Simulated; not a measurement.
Consider a 16-atom cell of (In,Cd)(Sb,Te) started in the zinc blende structure, site fractions In 0.750, Cd 0.250, Sb 0.750, Te 0.250, short-range order -0.11 among the nearest mixed sites (0 is random, a negative value favours unlike neighbours), space group Pm at the end. Its start:

```yaml
crystal:
  lattice:
    - [-0.00254, 6.62597, 6.62597]
    - [6.62729, -0.00398, 6.62741]
    - [6.62729, 6.62741, -0.00398]
  atoms:
    - { symbol: In, position: [0.00563, 0.99996, 0.99996] }
    - { symbol: In, position: [0.99683, 0.99927, 0.49927] }
    - { symbol: In, position: [0.99683, 0.49927, 0.99927] }
    - { symbol: In, position: [0.00563, 0.49996, 0.49996] }
    - { symbol: Cd, position: [0.49889, 0.99757, 0.99757] }
    - { symbol: In, position: [0.49846, 0.00543, 0.50543] }
    - { symbol: In, position: [0.49846, 0.50543, 0.00543] }
    - { symbol: Cd, position: [0.49889, 0.49757, 0.49757] }
    - { symbol: Sb, position: [0.12621, 0.12477, 0.12477] }
    - { symbol: Sb, position: [0.12595, 0.12440, 0.62440] }
    - { symbol: Sb, position: [0.12595, 0.62440, 0.12440] }
    - { symbol: Sb, position: [0.12621, 0.62477, 0.62477] }
    - { symbol: Te, position: [0.62334, 0.12372, 0.12372] }
    - { symbol: Sb, position: [0.62469, 0.12487, 0.62487] }
    - { symbol: Sb, position: [0.62469, 0.62487, 0.12487] }
    - { symbol: Te, position: [0.62334, 0.62372, 0.62372] }
```

The mixing enthalpy is taken against the end members in the zinc blende type, relaxed in the same cell and mesh.

Calculation: PBE (plane waves to 420 eV, PAW). No spin–orbit coupling; with elements this heavy it can move edges by tenths of an eV. Its k-point mesh 4×4×4, Fermi–Dirac width 0.01 eV.

```csv
end member,weight,volume per atom (Å³),PBE gap (eV)
InSb,0.750,36.43,0.00
CdTe,0.250,36.26,0.58
```

Task: Predict the alloy's volume, bond lengths, mixing enthalpy and gap.

Result: 
```
Item                                                                                               Value
----------------------------------------------------------  --------------------------------------------
volume per atom                                                                                 36.72 Å³
In–Sb bonds (within 1.22 times the sum of covalent radii)   2.865 Å on average, from 2.815 to 2.909 (18)
In–Te bonds (within 1.22 times the sum of covalent radii)    2.984 Å on average, from 2.984 to 2.984 (6)
Cd–Sb bonds (within 1.22 times the sum of covalent radii)    2.804 Å on average, from 2.795 to 2.821 (6)
Cd–Te bonds (within 1.22 times the sum of covalent radii)    2.988 Å on average, from 2.988 to 2.988 (2)
mixing enthalpy per site of the first mixed sublattice                                            86 meV
departure of the mean lattice parameter from Vegard's line                                        +0.3 %
PBE gap over the mesh and listed points off it                                                   0.10 eV
```
